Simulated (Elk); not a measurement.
Input and output of a self-consistent single point for RbH (Fm-3m, 2 atoms in the cell) (Elk).

Method of the run: LDA (PW92), all-electron FP-LAPW, Elk's shipped species files, APW+lo basis with extra local orbitals in Elk 10.2.4.

```xyz
2
Lattice="0.0000 3.0041 3.0041 3.0041 0.0000 3.0041 3.0041 3.0041 0.0000" Properties=species:S:1:pos:R:3 pbc="T T T"
Rb     3.0041     3.0041     3.0041
H      0.0000     0.0000     0.0000
```

Reference input (self-consistent single point, DFT, PBEsol, all-electron FP-LAPW, Elk's shipped species files, APW+lo basis with extra local orbitals): xctype = 22; rgkmax = 7.5; stype = 0; swidth = 0.0001 Ha; ngridk = 5 5 5; gmaxvr = 16 1/bohr; nxlo = 2; lorbcnd = true; lmaxi = 2; maxscl = 100. This run's input differs from it in these lines:

```diff
@@ -2,5 +2,2 @@
   0
-
-xctype
-  22
```

Log, with long lists cut:

```
│ Self-consistent loop started │
│ Loop number : 1 │
 total energy                :     -2978.90891942
│ Loop number : 2 │
 total energy                :     -2978.93647139
RMS change in Kohn-Sham potential (target) :   0.1062605832     (  0.1000000000E-05)
Absolute change in total energy (target)   :   0.2755197144E-01 (  0.1000000000E-03)
│ Loop number : 3 │
 total energy                :     -2978.98690817
RMS change in Kohn-Sham potential (target) :   0.9391339845E-01 (  0.1000000000E-05)
Absolute change in total energy (target)   :   0.5732476637E-01 (  0.1000000000E-03)
│ Loop number : 4 │
   [... lines left out ...]
Absolute change in total energy (target)   :   0.3542404704E-02 (  0.1000000000E-03)
│ Loop number : 11 │
 total energy                :     -2978.52556665
RMS change in Kohn-Sham potential (target) :   0.1793189998E-05 (  0.1000000000E-05)
Absolute change in total energy (target)   :   0.3719339165E-03 (  0.1000000000E-03)
│ Loop number : 12 │
 total energy                :     -2978.52559809
RMS change in Kohn-Sham potential (target) :   0.6369524343E-06 (  0.1000000000E-05)
Absolute change in total energy (target)   :   0.6154176072E-04 (  0.1000000000E-03)
Convergence targets achieved

│ Loop number : 13 │

Energies :
 Fermi                       :     0.292137381814E-01
 total energy                :     -2978.52558242

Density of states at Fermi energy :   0.9003941314E-05
 (states/Hartree/unit cell)

Estimated indirect band gap :   0.1138996852
 from k-point      6 to k-point      3
Estimated direct band gap   :   0.1173968895
 at k-point      3

Charges :
 core                        :    28.00000000
 valence                     :    10.00000000
 interstitial                :    1.929923357
 muffin-tins (core leakage)
  species :    1 (Rb)
   atom    1                 :    35.39114200     (  0.9283957821E-04)
  species :    2 (H)
   atom    1                 :   0.6789346433     (   0.000000000    )
 total in muffin-tins        :    36.07007664
 total calculated charge     :    38.00370526
 total charge                :    38.00000000
 error                       :   0.3705256333E-02

│ Self-consistent loop stopped │
```

The run converged in 13 iterations. The count includes the last loop, which Elk runs after its targets are met. Against the reference run the gap on the mesh goes from 3.284 to 3.099 eV.

The starting cell comes from a database of computed structures (which also holds hypothetical and non-ambient phases and stackings), without a prior relaxation at this level. Values depend on the basis (sphere radii, cutoffs, local orbitals), which need not be converged.
